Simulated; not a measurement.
Start from ZnSiP₂ in the chalcopyrite structure (space group I-42d, No. 122; a = 5.3064 Å, c = 10.3798 Å). Axes: x, y, z lie along a, b, c of the conventional cell.

Method: LDA, no spin-orbit coupling.

Strains are applied to the cell and any free atomic positions relax.

One change was made to it. Results:

| quantity | base | after |
|---|---|---|
| band gap | 1.11 eV | 1.10 eV |
| valence-band top at Γ (three highest levels, from the VBM) | 0.00, -0.11, -0.11 eV | 0.00, -0.11, -0.16 eV |
| energy relative to the base (free energy F) | 0 meV/atom | +0.5 meV/atom |

**Question.** What was done to the base?
A. uniaxial strain ε_xx = +1.50 %
B. uniaxial strain ε_xx = +3.00 %
C. uniaxial strain ε_xx = +0.75 %
D. uniaxial strain ε_xx = +2.25 %

**Answer.** C, uniaxial strain ε_xx = +0.75 %. For comparison, the valence-band top at Γ in the other runs: uniaxial strain ε_xx = +1.50 % gives 0.00, -0.10, -0.20 eV; uniaxial strain ε_xx = +2.25 % gives 0.00, -0.10, -0.24 eV; uniaxial strain ε_xx = +3.00 % gives 0.00, -0.09, -0.28 eV.

Stability against distortions was not tested.
